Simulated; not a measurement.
Take BiOF (space group P4/nmm, No. 129) as the base.

```xyz
6
Lattice="3.7367 0.0000 0.0000 0.0000 3.7367 0.0000 0.0000 0.0000 6.1627" Properties=species:S:1:pos:R:3 pbc="T T T"
Bi     0.0000     1.8683     4.8676
Bi     1.8683     0.0000     1.2952
O      0.0000     0.0000     0.0000
O      1.8683     1.8683     0.0000
F      1.8683     0.0000     4.0024
F      0.0000     1.8683     2.1604
```

Computed with PBEsol (PAW, without spin-orbit coupling).

For the base:

* **Gap between the host's bands**: 3.17 eV
* **Gap character**: direct at Z

Perturbation: electron doping at 3.0×10^21 cm⁻³ (0.258 per cell), with a uniform compensating background at fixed cell and a 300 K Fermi–Dirac width.

Question: Predict the new gap between the host's bands, Fermi level from band edge and gap character.

Answer: The gap between the host's bands falls by 0.015 eV to 3.15 eV; the Fermi level relative to the doped band's edge (positive inside the band; to 0.05 eV) is +0.70 eV; the gap character is still direct at Z.

Charged cell with a jellium background: band edges are those of the host's band count, energies are not comparable with the neutral cell, and many-body gap narrowing is missing. Spin-orbit coupling, missing from the scalar runs, can matter with Bi. Whether these cells are dynamically stable was not tested.
